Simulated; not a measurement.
Amorphous Zn$_{48}$O$_{30}$N$_{12}$, 90 atoms at 5.20 g/cm³, one PBE-relaxed geometry, zone centre. Methods: PBE, scalar-relativistic without spin-orbit coupling; r2SCAN, scalar-relativistic without spin-orbit coupling; HSE06, scalar-relativistic without spin-orbit coupling. Plane waves to 420 eV (r2SCAN 500 eV); exact exchange is cut at the cell's faces. The level spacings are values of this cell at the zone centre alone. All rungs ran without spin polarisation.

A CHGNet melt-quench gave the starting glass, which DFT then relaxed. O and N atoms were pushed apart under 1.9 Å during the dynamics, to hinder bonds among them. The hot cell was widened where its pressure passed 15 GPa and brought back towards the set density. It is the lowest in DFT energy of 4 quenches. It is a model cell: composition and starting density were chosen by hand, and all elements were melted together. No dispersion term was used. Its final density is the one set at the start. Cooling (nominally 400 K/ps over its main leg) ran many orders faster than in experiment, which tends to leave more defects and strain. A cell of this size samples the disorder only roughly. The volume was held where the preparation left it and the shape relaxed, at a PBE pressure of 1.3 GPa. Stress components on the final sampling reach 1.4 GPa. On a 2×2×2 Γ-centred mesh force components of up to 0.25 eV/Å stay, since the relaxation ran on the zone centre alone.

The relaxation ran on the zone centre alone. At PBE the gap is 0.33 eV on a 2×2×2 Γ-centred mesh, and the spacing at the zone centre alone 0.40 eV.

Question: What zone-centre spacing does r2SCAN give, roughly?

Answer: 0.45 eV (+0.05 eV against PBE).

Question: What zone-centre spacing does HSE06 give, roughly?

Answer: 0.99 eV (+0.59 eV against PBE).

The highest filled and the lowest empty state spread over these numbers of atoms (participation numbers): PBE: 7.6 and 37.5; r2SCAN: 7.0 and 39.5; HSE06: 7.0 and 43.9.
